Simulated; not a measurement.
We look at the formation energy of V_Mg in Mg (hcp, P6₃/mmc). Reaction: 35 Mg (hcp) → cell A.

Cell A: a supercell of 36 sites of Mg (hcp, P6₃/mmc) with one empty Mg site amid 12 Mg; spin state with PBE: run without spin, k-point mesh 5×5×4.
```
CELL_PARAMETERS angstrom
      9.58494     0.00000     0.00000
     -4.79247     8.30081     0.00000
      0.00000     0.00000    10.39266
ATOMIC_POSITIONS crystal
  Mg 0.11002 0.22004 0.24845
  Mg 0.00000 0.00000 0.50000
  Mg 0.11002 0.22004 0.75155
  Mg 0.99980 0.33122 0.00000
  Mg 0.11059 0.55530 0.25037
  Mg 0.00038 0.33369 0.50000
  Mg 0.11059 0.55530 0.74963
  Mg 0.99980 0.66858 0.00000
  Mg 0.11002 0.88998 0.24845
  Mg 0.00038 0.66668 0.50000
  Mg 0.11002 0.88998 0.75155
  Mg 0.33142 0.00020 0.00000
  Mg 0.44331 0.22165 0.25022
  Mg 0.33332 0.99962 0.50000
  Mg 0.44331 0.22165 0.74978
  Mg 0.33142 0.33122 0.00000
  Mg 0.44470 0.55530 0.25037
  Mg 0.33332 0.33369 0.50000
  Mg 0.44470 0.55530 0.74963
  Mg 0.33333 0.66667 0.00000
  Mg 0.44470 0.88941 0.25037
  Mg 0.33333 0.66667 0.50000
  Mg 0.44470 0.88941 0.74963
  Mg 0.66878 0.00020 0.00000
  Mg 0.77835 0.22165 0.25022
  Mg 0.66631 0.99962 0.50000
  Mg 0.77835 0.22165 0.74978
  Mg 0.66667 0.33333 0.00000
  Mg 0.77835 0.55669 0.25022
  Mg 0.66667 0.33333 0.50000
  Mg 0.77835 0.55669 0.74978
  Mg 0.66878 0.66858 0.00000
  Mg 0.77996 0.88998 0.24845
  Mg 0.66631 0.66668 0.50000
  Mg 0.77996 0.88998 0.75155
```

Reference: Mg (hcp, P6₃/mmc), 36 atoms in the cell, the relaxed perfect crystal repeated, atoms not moved again, k-point mesh 5×5×4 on the run's own vectors.

Plane-wave PAW calculations with the program, its PAW set soft_1, cutoff 420 eV. The structures are at rest with PBE, within the held lattices; other levels are single points on them. Neutral cells; Fermi-Dirac smearing of at most 0.10 eV in the solids, energies taken to zero width. The lattices are those relaxed with PBE, so at other levels the solids can be strained, which adds to the spread. Larger cells are relaxed from a start prepared with the learned potential CHGNet, on a coarser mesh till forces fall under 0.03 eV/Å, which some starts already meet. A dispersion term (D3(BJ), or D4 for r2SCAN) was computed beside these levels and is taken off wherever the name lacks it. Space groups of crystals are read within 0.01 Å. Nuclei at rest; no vibrational terms. The structures are the rest points that the relaxations reached, not proven lowest. Values are for these cell sizes. Mesh and cell size may move defect energies by 0.1 eV or more. Cell A has symmetry P-6m2 within 0.02 Å and got no random move, so less symmetric positions, which may lie lower, weren't tried.

Problem. Estimate the value that PBE returns for this input.

Solution. 0.79 eV, for 35 Mg (hcp) → cell A.

Problem. What do the other levels give, and how wide is the spread?

Solution. 
```csv
Functional,value (eV),less PBE
PBE+D3(BJ),1.07,0.28
```

The levels shown span 0.28 eV, from PBE (0.79) to PBE+D3(BJ) (1.07).
